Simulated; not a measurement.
The reference is BeS in the zinc blende structure (space group F-43m, No. 216; a = 4.838 Å).

The change: full substitution S → Te, then cell and atoms are relaxed.

Levels (PAW): PBEsol (420 eV, spin-orbit coupling left out); r2SCAN (500 eV, no spin-orbit coupling); HSE06 (420 eV, no spin-orbit coupling).

One geometry of the substituted crystal, zinc blende BeTe (a = 5.604 Å), relaxed with PBEsol, under each level:

Notes on the quantities. hole mass: degenerate bands, along [100].

| level | band gap | lowest conduction level above the VBM at special points | electron mass | hole mass | pressure |
|---|---|---|---|---|---|
| PBEsol | 1.84 eV | X 1.84 eV; K 2.61 eV; U 2.61 eV; L 3.08 eV | 1.4 mₑ along k, 0.25 mₑ across (at X) | 0.20, 0.33, 0.33 mₑ (at Γ) | 0.01 GPa |
| r2SCAN | 2.31 eV | X 2.31 eV; K 3.06 eV; U 3.06 eV; L 3.59 eV | 1.9 mₑ along k, 0.25 mₑ across (at X) | 0.21, 0.33, 0.33 mₑ (at Γ) | 1.76 GPa |
| HSE06 | 2.62 eV | X 2.62 eV; K 3.41 eV; U 3.41 eV; Γ 4.46 eV | – | – | – |

Single points use the geometry relaxed with PBEsol. Their cutoffs differ, which shifts pressures a little. HSE06 gaps are upper bounds (no full band path), and the level at L was not computed with HSE06. With Te present, leaving out spin-orbit coupling can change the band edges. Effective masses come from finite differences of ±0.01 Å⁻¹. Along k means along the line from Γ to the band edge. No phonon test of stability was made.
